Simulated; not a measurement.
**Worked sum: formation energy of Cs3Sb (Fm-3m) from the elements**

This concerns the formation energy of Cs3Sb (Fm-3m) from the elements. Reaction: Sb (R-3m) + 3 Cs (bcc) → Cs3Sb (Fm-3m). Negative: the products are lower in energy. The value is per atom of the solid.

Cs3Sb (Fm-3m), 4 atoms in the cell; this is a cell from a database of computed structures that this text hasn't matched to a measured one. Conventional cell: a = b = c = 9.1209 Å, α = β = γ = 90.00°.

The program with PAW potentials; structures come from PBE+D3(BJ) relaxations, nuclei static, no net charge. The program runs with its default PAW set. Other levels take these structures. The lattices are those relaxed with PBE+D3(BJ), so at other levels the solids can be strained. Spin-orbit coupling is left out.

Total energies of the cells in eV, at zero smearing width. They compare only within one column; the weights balance every element.

| cell | atoms | weight | r2SCAN+D4 |
|---|---|---|---|
| Cs3Sb (Fm-3m) | 4 | +2 | -23559.17681 |
| Sb (R-3m) | 2 | −1 | -12998.57270 |
| Cs (bcc) | 1 | −6 | -5685.93366 |

r2SCAN+D4: 2 × (-23559.17681) − (-12998.57270) − 6 × (-5685.93366) = -4.179 eV; dividing by 8 atoms gives -0.52 eV/atom.

What follows from the r2SCAN+D4 value: A formula unit of Cs3Sb has 4 atoms, so it forms with -0.5224 × 4 = -2.090 eV, or -201.7 kJ/mol at 96.485 kJ/mol per eV.
